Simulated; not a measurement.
A structure of (SrTiO3)4/(NaNbO3)4 cubic perovskite (001) superlattice on SrTiO3 (NaNbO3 held in this type, which need not be the stable form; untilted, as the cell's symmetry holds it, where a distortion can lie lower) off equilibrium:

```xyz
40
Lattice="3.9365 0.0000 0.0000 0.0000 3.9365 0.0000 0.0000 0.0000 31.9674" Properties=species:S:1:pos:R:3 pbc="T T T"
Sr     0.0000     0.0000     0.0000
O      1.9682     1.9682     0.0000
Ti     1.9682     1.9682     1.9682
O      1.9682     0.0000     1.9682
O      0.0000     1.9682     1.9682
Sr     0.0000     0.0000     3.9365
O      1.9682     1.9682     3.9365
Ti     1.9682     1.9682     5.9047
O      1.9682     0.0000     5.9047
O      0.0000     1.9682     5.9047
Sr     0.0000     0.0000     7.8729
O      1.9682     1.9682     7.8729
Ti     1.9682     1.9682     9.8412
O      1.9682     0.0000     9.8412
O      0.0000     1.9682     9.8412
Sr     0.0000     0.0000    11.8094
O      1.9682     1.9682    11.8094
Ti     1.9682     1.9682    13.7777
O      1.9682     0.0000    13.7777
O      0.0000     1.9682    13.7777
Na     0.0000     0.0000    15.7756
O      1.9682     1.9682    15.7756
Nb     1.9682     1.9682    17.8033
O      1.9682     0.0000    17.8033
O      0.0000     1.9682    17.8033
Na     0.0000     0.0000    19.8310
O      1.9682     1.9682    19.8310
Nb     1.9682     1.9682    21.8587
O      1.9682     0.0000    21.8587
O      0.0000     1.9682    21.8587
Na     0.0000     0.0000    23.8864
O      1.9682     1.9682    23.8864
Nb     1.9682     1.9682    25.9140
O      1.9682     0.0000    25.9140
O      0.0000     1.9682    25.9140
Na     0.0000     0.0000    27.9417
O      1.9682     1.9682    27.9417
Nb     1.9682     1.9682    29.9694
O      1.9682     0.0000    29.9694
O      0.0000     1.9682    29.9694
```

The numbers are results of PBE (plane waves to 420 eV, PAW), not measurements. Scalar-relativistic, without spin–orbit coupling; the runs are not spin-polarised. Its k-point mesh 9×9×1, Fermi–Dirac width 0.05 eV.

**Question.** What forces act on the atoms (eV/Å, in the order given), and what is the pressure?

**Answer.** 
| atom | Fx | Fy | Fz |
|---|---|---|---|
| Sr1 | 0.000 | 0.000 | 0.579 |
| O2 | 0.000 | 0.000 | -0.524 |
| Ti3 | 0.000 | 0.000 | 1.682 |
| O4 | 0.000 | 0.000 | -0.482 |
| O5 | 0.000 | 0.000 | -0.482 |
| Sr6 | 0.000 | 0.000 | 0.468 |
| O7 | 0.000 | 0.000 | -1.000 |
| Ti8 | 0.000 | 0.000 | 1.224 |
| O9 | 0.000 | 0.000 | -0.345 |
| O10 | 0.000 | 0.000 | -0.345 |
| Sr11 | 0.000 | 0.000 | 0.434 |
| O12 | 0.000 | 0.000 | -0.964 |
| Ti13 | 0.000 | 0.000 | 1.216 |
| O14 | 0.000 | 0.000 | -0.346 |
| O15 | 0.000 | 0.000 | -0.346 |
| Sr16 | 0.000 | 0.000 | 0.582 |
| O17 | 0.000 | 0.000 | -0.925 |
| Ti18 | 0.000 | 0.000 | 1.743 |
| O19 | 0.000 | 0.000 | -0.537 |
| O20 | 0.000 | 0.000 | -0.537 |
| Na21 | 0.000 | 0.000 | -0.205 |
| O22 | 0.000 | 0.000 | 0.877 |
| Nb23 | 0.000 | 0.000 | -1.797 |
| O24 | 0.000 | 0.000 | 0.298 |
| O25 | 0.000 | 0.000 | 0.298 |
| Na26 | 0.000 | 0.000 | -0.181 |
| O27 | 0.000 | 0.000 | 1.154 |
| Nb28 | 0.000 | 0.000 | -1.463 |
| O29 | 0.000 | 0.000 | 0.264 |
| O30 | 0.000 | 0.000 | 0.264 |
| Na31 | 0.000 | 0.000 | -0.188 |
| O32 | 0.000 | 0.000 | 1.120 |
| Nb33 | 0.000 | 0.000 | -1.579 |
| O34 | 0.000 | 0.000 | 0.295 |
| O35 | 0.000 | 0.000 | 0.295 |
| Na36 | 0.000 | 0.000 | -0.341 |
| O37 | 0.000 | 0.000 | 1.181 |
| Nb38 | 0.000 | 0.000 | -2.623 |
| O39 | 0.000 | 0.000 | 0.619 |
| O40 | 0.000 | 0.000 | 0.619 |

Pressure: 0.65 GPa.
